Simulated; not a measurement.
Start of a relaxation of BP-ML on BP-ML on BP-ML (BP-ML is planar boron phosphide; facing B atop P and P atop B, held by symmetry; BP-ML a predicted or substrate-bound sheet, here free):

```
CELL_PARAMETERS angstrom
      3.20577     0.00000     0.00000
     -1.60289     2.77628     0.00000
      0.00000     0.00000    24.70000
ATOMIC_POSITIONS crystal
  B  0.33333 0.66667 0.36437
  P  0.66667 0.33333 0.36437
  B  0.66667 0.33333 0.50000
  P  0.33333 0.66667 0.50000
  B  0.33333 0.66667 0.63563
  P  0.66667 0.33333 0.63563
```

The numbers are results of PBE+D3(BJ) (plane waves to 420 eV, PAW), not measurements. No spin–orbit coupling. Its k-point mesh 12×12×1, Fermi–Dirac width 0.01 eV. A dipole correction is on.

Held fixed: the whole cell; free forces relaxed under 0.012 eV/Å.

Task: What does it relax into, and how much energy is released?

Result: The energy falls by 0.110 eV, and the end has space group P-6m2, which the start had and the run cannot lower; the largest move of an atom within the cell is 0.533 Å (B1).

```
CELL_PARAMETERS angstrom
      3.20577     0.00000     0.00000
     -1.60289     2.77628     0.00000
      0.00000     0.00000    24.70000
ATOMIC_POSITIONS crystal
  B  0.33333 0.66667 0.34278
  P  0.66667 0.33333 0.34280
  B  0.66667 0.33333 0.50002
  P  0.33333 0.66667 0.50002
  B  0.33333 0.66667 0.65720
  P  0.66667 0.33333 0.65718
```
